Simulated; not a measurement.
**A computed series for AgI: response to strain**

Consider AgI in the wurtzite structure (space group P6_3mc, No. 186; a = 4.560 Å, c = 7.451 Å). Axes: x lies along a and z along c of the hexagonal cell.

Strains are applied to the cell and any free atomic positions relax; under biaxial strain the out-of-plane vector relaxes too.

Method: PBEsol, without spin-orbit coupling, earlier PAW set.

Notes on the quantities. pressure: mean of the normal stresses, compression positive.

| change | width of the top valence band | pressure | band gap | shortest interatomic distance |
|---|---|---|---|---|
| base | 1.47 eV | 0.00 GPa | 1.23 eV | 2.792 Å |
| biaxial strain −3.74 %, plane normal [001], relaxed out of plane | 1.54 eV | 0.96 GPa | 1.13 eV | 2.749 Å |
| biaxial strain −1.53 %, plane normal [001], relaxed out of plane | 1.49 eV | 0.41 GPa | 1.20 eV | 2.776 Å |
| biaxial strain −0.27 %, plane normal [001], relaxed out of plane | 1.48 eV | 0.07 GPa | 1.22 eV | 2.791 Å |
| biaxial strain +0.44 %, plane normal [001], relaxed out of plane | 1.44 eV | -0.12 GPa | 1.24 eV | 2.796 Å |
| uniaxial strain ε_yy = +4.02 % | – | -1.23 GPa | 1.21 eV | 2.830 Å |
| uniaxial strain ε_zz = +5.88 % | 1.35 eV | -1.74 GPa | 1.18 eV | 2.849 Å |

With I present, leaving out spin-orbit coupling can change the band edges. No phonon test of stability was made.
